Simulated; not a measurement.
**Effect of biaxial strain +3.00 %, plane normal [001], relaxed out of plane on ZnF2**

The reference is ZnF2 in the rutile structure (space group P4_2/mnm, No. 136; a = 4.717 Å, c = 3.129 Å). Axes: x, y, z lie along a, b, c of the conventional cell.

Modification: biaxial strain +3.00 %, plane normal [001], relaxed out of plane (Cartesian); in-plane vectors clamped, the third vector and the atoms free.

All numbers come from PBEsol/PAW, no spin-orbit coupling. k-mesh 7×7×11 (Γ-centred); smearing 0.05 eV (Fermi–Dirac).

| quantity | base | changed | shift |
|---|---|---|---|
| volume per atom | 11.60 Å³ | 12.00 Å³ | +0.40 Å³ |
| pressure (mean of the normal stresses, compression positive) | 0.00 GPa | -2.37 GPa | -2.377 GPa |
| band gap (an upper bound: an edge found on the path is not a true extremum; the changed cell) | 3.45 eV | 3.50 eV | +0.05 eV |
| out-of-plane strain | – | -2.52 % | – |
| ratio −ε⊥/ε∥ | – | 0.84 | – |
| mean in-plane stress (compression positive) | – | -3.6 GPa | – |

Final structure (turned so that z lies along the plane normal):

```
CELL_PARAMETERS angstrom
      4.85883     0.00000     0.00000
      0.00000     4.85883     0.00000
      0.00000     0.00000     3.04965
ATOMIC_POSITIONS crystal
  Zn 0.00000 0.00000 0.00000
  Zn 0.50000 0.50000 0.50000
  F  0.30522 0.30522 0.00000
  F  0.80522 0.19478 0.50000
  F  0.19478 0.80522 0.50000
  F  0.69478 0.69478 0.00000
```

Whether these cells are dynamically stable was not tested.
